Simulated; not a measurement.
A set of related cells and their density of states at the Fermi level.

Cell A: Zr (hcp, P6₃/mmc), 2 atoms in the cell, k-point mesh 24×24×12 on the run's own vectors.
Space group P6₃/mmc (No. 194); a = b = 3.231 Å, c = 5.178 Å, α = β = 90.00°, γ = 120.00°

| atom | site | symmetry | x | y | z |
|---|---|---|---|---|---|
| Zr | 2c | -6m2 | 0.3333 | 0.6667 | 0.2500 |

Cell B: Zr (bcc, Im-3m), 1 atom in the cell, k-point mesh 24×24×24 on the run's own vectors.
```xyz
1
Lattice="-1.7891 1.7891 1.7891 1.7891 -1.7891 1.7891 1.7891 1.7891 -1.7891" Properties=species:S:1:pos:R:3 pbc="T T T"
Zr     0.0000     0.0000     0.0000
```

Plane-wave PAW calculations with the program, its PAW set soft_1, cutoff 500 eV. The structures are at rest with PBE; other levels are single points on them. Neutral cells; Fermi-Dirac smearing of at most 0.10 eV in the solids, energies taken to zero width. The lattices are those relaxed with PBE, so at other levels the solids can be strained. Spin-orbit coupling is left out. A dispersion term ran beside these levels; it doesn't touch the electrons. Both spins, broadened by a Gaussian of 0.2 eV on the run's mesh.

Task: Give the density of states at the Fermi level (states/eV per atom) at the level r2SCAN, cell by cell.

Result: 
```csv
system,r2SCAN
A,0.90
B,1.8
```

With r2SCAN the value of B exceeds that of A by 0.9 states/eV per atom.
